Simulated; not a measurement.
**How the smallest direct gap on the k points sampled of SnPSe3 (P2₁/c, No. 14) moves with the method**

No measured value is used here.

```
level (code)     value (eV)
---------------  ----------
LDA           1.34
PBEsol        1.35
HSE06         2.01
PBE0    (withheld)
```

Q: Complete the blanks.

A: 
- PBE0, value (eV): 2.64

At these levels the smallest gap is indirect and lower: LDA 1.20, PBEsol 1.19, HSE06 1.77, PBE0 2.38 eV. Computed values are for a static lattice. Levels without +SOC have no spin–orbit coupling; where heavier elements are present it shifts gaps, mostly down, and can invert bands.  Values are at the measured cell. Cutoffs and k meshes differ between the levels. The program's density-functional and Hartree–Fock values are scalar-relativistic unless marked +SOC, with PAW data made under PBE.
